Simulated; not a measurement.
## Mg2Ge, response to strain

The parent structure is Mg$_{2}$Ge in the anti-fluorite structure (space group Fm-3m, No. 225; a = 6.421 Å).

Strains are applied to the cell and any free atomic positions relax.

Level of theory: plane-wave PAW DFT at the PBE level (unnamed code 420 eV), scalar-relativistic without spin-orbit coupling, earlier PAW set.

```
isotropic strain (%)  pressure (GPa)
--------------------  --------------
-5.76                           12.7
-3.12                              ?
-1.25                            2.0
-0.76                            1.2
0                                0.0
```

Task: Fit P = P₀ − Bδ + Cδ² with δ = (1 + ε)³ − 1 to the rows shown and predict the withheld row.

Result: Least squares on the printed values gives P₀ = 0.0 GPa, B = 47.3 GPa, C = 187 GPa (largest residual 0.0 GPa); this predicts 5.8 GPa, and the run gives 5.7 GPa, in agreement.

A case with no gap was solved on a k-mesh chosen for an insulator, which is coarse for it. Whether these cells are dynamically stable was not tested. All final runs are without spin polarisation.
